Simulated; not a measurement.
**Cost against accuracy: basis.ecutwfc for MoN (Fm-3m, 2 atoms in the cell)**

```
CELL_PARAMETERS angstrom
      0.00000     2.17847     2.17847
      2.17847     0.00000     2.17847
      2.17847     2.17847     0.00000
ATOMIC_POSITIONS crystal
  Mo 0.00000 0.00000 0.00000
  N  0.50000 0.50000 0.50000
```

Method of the run: PBEsol, default PAW files made with PBE (plane waves).

Base settings: basis.ecutwfc = 420 eV; kpoints.mp_grid.grid = 13 13 13; hamiltonian.xc = pbesol; hamiltonian.pseudopotentials = {kind: paw} (the program's default PAW files); scf.occupations.method = methfessel_paxton; scf.occupations.width = 0.1 eV.

Misses are taken against the tightest run, 840 eV, which need not be fully converged itself. The energy is the free energy per atom.

The count of work is k-points × plane waves × bands × iterations; it is no time, and leaves out set-up, grids and terms that scale otherwise. 

The program's pressure holds its estimate of the finite-basis (Pulay) stress, which hides part of the cutoff error; the uncorrected pressure shows it.

The starting cell comes from a database of computed structures (which also holds hypothetical and non-ambient phases and stackings), without a prior relaxation at this level. Spin polarisation is off; with an odd number of electrons in the cell that forces a metal, and a magnetic state may lie lower. In the base run, with a pressure of about -15 GPa the cell is away from its equilibrium volume at this level. The program's pressure includes its estimate of the finite-basis (Pulay) stress.

| basis.ecutwfc | energy less reference (meV/atom) | pressure less reference (GPa) | uncorrected pressure less reference (GPa) | count of work / reference |
|---|---|---|---|---|
| 170 eV | 7515.24 | 20.47 | -366.79 | 0.099 |
| 210 eV | 2431.70 | -11.10 | -155.55 | 0.12 |
| 250 eV | 805.76 | -6.14 | -63.29 | 0.15 |
| 295 eV | 210.40 | 1.62 | -19.64 | 0.23 |
| 335 eV | 53.00 | 0.40 | -5.80 | 0.25 |
| 380 eV | 11.89 | -0.01 | -1.55 | 0.29 |
| 420 eV | 3.05 | 0.02 | -0.44 | 0.36 |
| 485 eV | 0.49 | 0.01 | -0.01 | 0.47 |
| 545 eV | 0.35 | 0.01 | 0.00 | 0.53 |
| 630 eV | 0.15 | 0.01 | 0.00 | 0.64 |
| 735 eV | 0.05 | 0.00 | 0.00 | 0.83 |
| 840 eV | 0.00 | 0.00 | 0.00 | 1.0 |

Coarsest setting among those run that, with all tighter ones, holds the energy within 10 meV/atom of the reference: 420 eV, off by 3.0 meV/atom; it needs 0.36 of the reference's count of work.

Coarsest setting among those run that, with all tighter ones, holds the energy within 1 meV/atom of the reference: 485 eV, off by 0.49 meV/atom; its saving against the reference is no more than about a factor of 2 in the count of work.

Smallest miss in the energy for at most 0.2 times the reference's count of work: 250 eV, with a miss of 810 meV/atom at a count of 0.15.

The step from 170 eV to 545 eV: it takes the miss in the energy from 7500 to 0.35 meV/atom, for 5.4 times the count of work.

Keys are those of the program.
